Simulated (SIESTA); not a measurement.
**Input and output of a self-consistent single point for Ba (Cmcm, 2 atoms in the cell) (SIESTA)**

Computed with SIESTA with GGA PBEsol, numerical atomic orbitals DZP, PseudoDojo PBEsol standard norm-conserving potentials (rewritten from UPF to PSML).

Input:

```
# files in the folder: Ba.psml (PseudoDojo PBEsol standard)
SystemName  Ba
SystemLabel ba

NumberOfAtoms                2
NumberOfSpecies              1
%block ChemicalSpeciesLabel
  1 56 Ba
%endblock ChemicalSpeciesLabel
LatticeConstant              4.467080 Ang
%block LatticeVectors
     0.482750701   -0.875757766    0.000000000
     0.482750701    0.875757766    0.000000000
     0.000000000    0.000000000    1.627297474
%endblock LatticeVectors
AtomicCoordinatesFormat      Fractional
%block AtomicCoordinatesAndAtomicSpecies
     0.649600000    0.350400000    0.750000000  1
     0.350400000    0.649600000    0.250000000  1
%endblock AtomicCoordinatesAndAtomicSpecies

XC.functional                GGA
XC.authors                   PBEsol
PAO.BasisSize                DZP
PAO.EnergyShift              0.01 Ry
MeshCutoff                   350 Ry
%block kgrid.MonkhorstPack
    6   0   0  0.0
    0   6   0  0.0
    0   0   3  0.0
%endblock kgrid.MonkhorstPack
OccupationFunction           MP
OccupationMPOrder            0
ElectronicTemperature        3156.43 K

MaxSCFIterations             150
SCF.Mixer.Method             Broyden
SCF.Mixer.Weight             0.1
SCF.Mixer.History            6
SCF.DM.Tolerance             1.0E-04
Diag.ParallelOverK           true
WriteForces                  true
```

Output, abridged:

```
reinit: Reading from file input.fdf

reinit: System Name: Ba
reinit: System Label: ba

coor:   Atomic-coordinates input format  =     Fractional

siesta: Atomic coordinates (Bohr) and species
siesta:      4.07517  -2.21191  10.30269  1        1
siesta:      4.07517   2.21191   3.43423  1        2

siesta: System type = bulk

initatomlists: Number of atoms, orbitals, and projectors:      2    18    36

siesta: ******************** Simulation parameters ****************************
redata: Spin configuration                          = none
redata: Time-Reversal Symmetry                      = T
redata: Number of Atomic Species                    =        1
redata: Mesh Cutoff                                 =   350.0000 Ry
redata: Net charge of the system                    =     0.0000 |e|
redata: Min. number of SCF Iter                     =        0
redata: Max. number of SCF Iter                     =      150
redata: SCF convergence failure will abort job
redata: SCF mix quantity                            = Hamiltonian
redata: Mix DM or H after convergence               =   F
redata: Recompute H after scf cycle                 =   F
redata: Mix DM in first SCF step                    =   T
redata: No kicks to SCF
redata: DM Mixing Weight for Kicks                  =     0.5000
redata: Require Harris convergence for SCF          =   F
redata: Harris energy tolerance for SCF             =     0.000100 eV
redata: Require DM convergence for SCF              =   T
redata: DM tolerance for SCF                        =     0.000100
redata: Require EDM convergence for SCF             =   F
redata: EDM tolerance for SCF                       =     0.001000 eV
redata: Require H convergence for SCF               =   T
redata: Hamiltonian tolerance for SCF               =     0.001000 eV
redata: Require (free) Energy convergence for SCF   =   F
redata: (free) Energy tolerance for SCF             =     0.000100 eV
redata: Using DFT-D3 dispersion                     =   F
redata: Using Saved Data (generic)                  =   F
redata: Method of Calculation                       = Diagonalization
redata: Electronic Temperature                      =  3156.4300 K
redata: Number of TDED substeps                     =        3
redata: Dynamics option                             = Single-point calculation
redata: Save all siesta data in one NC              =   F
redata: ***********************************************************************

%block SCF.Mixers
  Broyden
%endblock SCF.Mixers

%block SCF.Mixer.Broyden
  # Mixing method
  method broyden

  # Mixing options
  weight 0.1000
  weight.linear 0.1000
  weight.prime 0.1000
  history 6
%endblock SCF.Mixer.Broyden

DM_history_depth set to one: no extrapolation allowed by default for geometry relaxation
Size of DM history Fstack: 1
Total number of electrons:    20.000000
Total ionic charge:    20.000000

* ProcessorY, Blocksize:    1  19

* Orbital distribution balance (max,min):    18    18

k-point displ. along   1 input, could be:     0.00    0.50
k-point displ. along   2 input, could be:     0.00    0.50
 Kpoints in:           72 . Kpoints trimmed:           60

siesta: k-grid: Number of k-points = 60
siesta: k-points from Monkhorst-Pack grid
siesta: k-cutoff (effective) =    10.904 Ang
siesta: k-point supercell and displacements
siesta: k-grid:     6     0     0      0.000
siesta: k-grid:     0     6     0      0.000
siesta: k-grid:     0     0     3      0.000

diag: Algorithm                                     = D&C
diag: Parallel over k                               =   F
diag: Use parallel 2D distribution                  =   F
diag: Parallel block-size                           = 19
diag: Parallel distribution                         =     1 x     1
diag: Used triangular part                          = Lower
diag: Absolute tolerance                            =  0.100E-15
diag: Orthogonalization factor                      =  0.100E-05
diag: Memory factor                                 =  1.0000

superc: Internal auxiliary supercell:     5 x     5 x     3  =      75
superc: Number of atoms, orbitals, and projectors:    150   1350   2700

                        Single-point calculation

superc: Internal auxiliary supercell:     5 x     5 x     3  =      75
superc: Number of atoms, orbitals, and projectors:    150   1350   2700

outcell: Unit cell vectors (Ang):
        2.156486   -3.912080    0.000000
        2.156486    3.912080    0.000000
        0.000000    0.000000    7.269268

outcell: Cell vector modules (Ang)   :    4.467080    4.467080    7.269268
outcell: Cell angles (23,13,12) (deg):     90.0000     90.0000    122.2696
outcell: Cell volume (Ang**3)        :    122.6521
new_DM -- step:     1
Initializing Density Matrix...

Attempting to read DM from file... Failed...
DM filled with atomic data:

InitMesh: MESH = 48 x 48 x 90 = 207360
InitMesh: Mesh cutoff (required, used) =   350.000   416.073 Ry

stepf: Methfessel-Paxton step function
       Using Hermite-Gauss polynomials of order  0

        iscf     Eharris(eV)        E_KS(eV)     FreeEng(eV)     dDmax    Ef(eV) dHmax(eV)
   scf:    1    -1513.667793    -1519.891030    -1519.975835  0.654232 -2.484869  1.823077
   scf:    2    -1519.956177    -1519.923854    -1520.009090  0.025530 -2.495851  1.589862
   scf:    3    -1520.102370    -1520.023274    -1520.110746  0.152685 -2.563663  0.032527
   scf:    4    -1520.023266    -1520.023274    -1520.110778  0.003217 -2.565539  0.005545
   scf:    5    -1520.023289    -1520.023281    -1520.110784  0.000643 -2.566490  0.004472
   scf:    6    -1520.023303    -1520.023292    -1520.110792  0.000782 -2.567813  0.002960
   scf:    7    -1520.023306    -1520.023299    -1520.110796  0.000802 -2.569174  0.001414
   scf:    8    -1520.023303    -1520.023301    -1520.110796  0.000450 -2.569944  0.000546
   scf:    9    -1520.023301    -1520.023301    -1520.110796  0.000177 -2.570237  0.000310
   scf:   10    -1520.023299    -1520.023300    -1520.110797  0.000070 -2.570349  0.000221

SCF Convergence by DM+H criterion
max |DM_out - DM_in|         :     0.0000695349
max |H_out - H_in|      (eV) :     0.0002205835
SCF cycle converged after 10 iterations

Using DM_out to compute the final energy and forces

siesta: E_KS(eV) =            -1520.0233

siesta: E_KS - E_eggbox =     -1520.0233

siesta: Atomic forces (eV/Ang):
     1   -0.000000   -0.103470    0.000000
     2   -0.000000    0.103470    0.000000
   Tot   -0.000000    0.000000    0.000000
   Max    0.103470
   Res    0.059738    sqrt( Sum f_i^2 / 3N )
   Max    0.103470    constrained

Stress tensor Voigt[x,y,z,yz,xz,xy] (kbar):      -61.77      -58.97      -56.64        0.00        0.00       -0.00
(Free)E + p*V (eV/cell)    -1515.5842
Target enthalpy (eV/cell)    -1520.1108

siesta: Program's energy decomposition (eV):
siesta: Ebs     =      -366.485155
siesta: Eions   =      2451.210804
siesta: Ena     =       694.628112
siesta: Ekin    =       352.347842
siesta: Enl     =       210.218225
siesta: Eso     =         0.000000
siesta: Edftu   =         0.000000
siesta: DEna    =        24.872914
siesta: DUscf   =         0.486348
siesta: DUext   =         0.000000
siesta: Ex      =      -317.683812
siesta: Ec      =       -33.682124
siesta: Exc     =      -351.365936
siesta: Eharris =     -1520.023299
siesta: Etot    =     -1520.023300
siesta: FreeEng =     -1520.110797

siesta: Atomic forces (eV/Ang):
siesta:      1   -0.000000   -0.103470    0.000000
siesta:      2   -0.000000    0.103470    0.000000
siesta: ----------------------------------------
siesta:    Tot   -0.000000    0.000000    0.000000

siesta: Stress tensor (static) (eV/Ang**3):
siesta:    -0.038555   -0.000000    0.000000
siesta:    -0.000000   -0.036809    0.000000
siesta:     0.000000    0.000000   -0.035354

siesta: Cell volume =        122.652117 Ang**3

siesta: Pressure (static):
siesta:                Solid            Molecule  Units
siesta:           0.00040195          0.00039479  Ry/Bohr**3
siesta:           0.03690580          0.03624751  eV/Ang**3
siesta:          59.12960998         58.07491306  kBar
```

The run converged in 10 iterations.

The starting cell comes from a database of computed structures (which also holds hypothetical and non-ambient phases and stackings), without a prior relaxation at this level. Its lattice was rescaled by a random factor within 2.5 % of one. The automatic DZP basis gives barium only s and p functions (9 orbitals per atom) and no 5d, although 5d states take part in the bonding of barium metal. The pressure of about 6 GPa therefore comes largely from the poor basis and is no guide to real barium, and the energy and forces suffer from the same lack. A usable calculation needs 5d orbitals added by hand in a PAO.Basis block.
